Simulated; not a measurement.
```xyz
24
Lattice="3.8676 0.0000 0.1714 -0.0002 3.8678 0.0215 2.6254 -0.1550 28.2031" Properties=species:S:1:pos:R:3 pbc="T T T"
Si     4.5295     0.0047     2.2839
Si     2.6555     0.0074     0.8475
Si     2.4761     1.9253     4.9208
Si     4.4701     1.9315     3.6453
Si     4.2894    -0.0231     7.7278
Si     2.4162    -0.0160     6.2750
Si     2.2348     1.8960    10.3854
Si     4.2292     1.9033     9.1040
Si     4.0482    -0.0542    13.1863
Si     2.1748    -0.0456    11.7395
Si     1.9938     1.8589    15.8123
Si     3.9875     1.8718    14.5475
Pd     5.7069     1.8387    19.4647
Pd     3.7724     3.7725    19.4010
Pd     3.8660     1.8513    17.2883
Pd     5.7994     3.7851    17.3912
Pd     5.5258     1.8154    23.5329
Pd     3.5915     3.7493    23.4666
Pd     3.6823     1.8268    21.4176
Pd     5.6156     3.7606    21.5226
Pd     5.3426     1.7940    27.6645
Pd     3.4085     3.7279    27.5959
Pd     3.5016     1.8046    25.4831
Pd     5.4347     3.7386    25.5909
```

The first 12 atoms are the substrate (Si), the rest the film (Pd).

Calculation: PBE (plane waves to 420 eV, PAW). Spin–orbit coupling is left out; the runs are not spin-polarised; PBE gaps are too small against experiment. Its k-point mesh 8×8×1, Fermi–Dirac width 0.05 eV.

Problem. Describe the bonding at the interfaces and give the barriers.

Solution. A periodic stack without vacuum, fcc Pd (0 0 1) on silicon (0 0 1) (film strained to the substrate, faces as cut): substrate slab Si12, film Pd12, surface cells [[1, 0], [1, 1]] and [[0, -1], [2, 1]], film strained by -1.9 and -1.9 %, faces Si/Si and Pd/Pd as cut (like faces can put a slab off its formula).
```
Item                                                                                       Result
--------------------------------------------------------------------------------  ---------------
interface area                                                                            15.0 Å²
period                                                                                    28.06 Å
gaps between the outermost planes at the two interfaces                           1.39 and 1.39 Å
Pd–Si contacts across the interfaces within 1.22 times the sum of covalent radii  10, mean 2.46 Å
hole barrier (PBE)                                                                        0.24 eV
electron barrier (PBE)                                                                    0.37 eV
```
